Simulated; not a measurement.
# Step by step: surface energy of the TiN(111) slab, the mean of its two faces, with the listed reservoirs for the atoms in excess

This concerns the surface energy of the TiN(111) slab, the mean of its two faces, with the listed reservoirs for the atoms in excess. Reaction: 5 TiN (rock salt) → cell A + 1/2 N2 (gas).

A: a slab of TiN (rock salt, Fm-3m) cut along (111), 9 atoms, hexagonal cell of 3.00 Å (7.8 Å²), symmetry P-3m1, 9.6 Å thick under 16 Å of vacuum, in-plane vectors held at the crystal's; planes from bottom to top: Ti | N | Ti | N | Ti | N | Ti | N | Ti; all atoms within 0.5 Å of the crystal's sites, so no reconstruction; partly filled levels (a metallic host or states in the gap) with PBE; spin state with PBE: parallel moments, net moment 1.0 μB a cell.

Setting: static, neutral cells (PAW) whose structures rest at the PBE level. The program runs with its default PAW set. Other levels take these structures. The lattices are those relaxed with PBE, so at other levels the solids can be strained, which adds to the spread. A dispersion term (D3(BJ), or D4 for r2SCAN) was computed beside these levels and is taken off wherever the name lacks it. No search over spin orders was made beyond those shown. The state moves with the level: A has a net moment of 1.5 μB with r2SCAN and 1.0 μB with PBE.

Total energies of the cells in eV, at zero smearing width. They compare only within one column; the weights balance every element.

```tsv
cell	atoms	weight	r2SCAN	RPBE
A: TiN(111) slab	9	+1	-14074.87203	-14073.80424
TiN (rock salt)	2	−5	-2893.08091	-2892.83080
N2 (gas)	2	+1/2	-769.61785	-771.50821
```

r2SCAN: (-14074.87203) − 5 × (-2893.08091) + 1/2 × (-769.61785) = 5.7236 eV; dividing by 2 × 7.810 Å² and converting at 16.022 J/m² per eV/Å² gives 5.87 J/m².

RPBE: (-14073.80424) − 5 × (-2892.83080) + 1/2 × (-771.50821) = 4.5957 eV; dividing by 2 × 7.810 Å² and converting at 16.022 J/m² per eV/Å² gives 4.71 J/m².
